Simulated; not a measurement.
Base system: CuRhO2 (space group R-3m, No. 166; a = 3.071 Å, c = 16.915 Å (hexagonal axes)).

Levels (PAW): PBEsol (420 eV, scalar-relativistic without spin-orbit coupling); HSE06 (420 eV, spin-orbit coupling left out).

The geometry is relaxed with PBEsol.

```
Property           Value
---------------  -------
PBEsol band gap  0.66 eV
```

Problem. How does going to HSE06 change the band gap?

Solution. The band gap grows by 1.645 eV, from 0.66 eV to 2.30 eV.

Single points use the geometry relaxed with PBEsol. HSE06 was sampled on its mesh, a few special points and the semilocal edge points, so its gap is an upper bound. Whether these cells are dynamically stable was not tested. No Hubbard U is applied. The final runs are not spin-polarised.
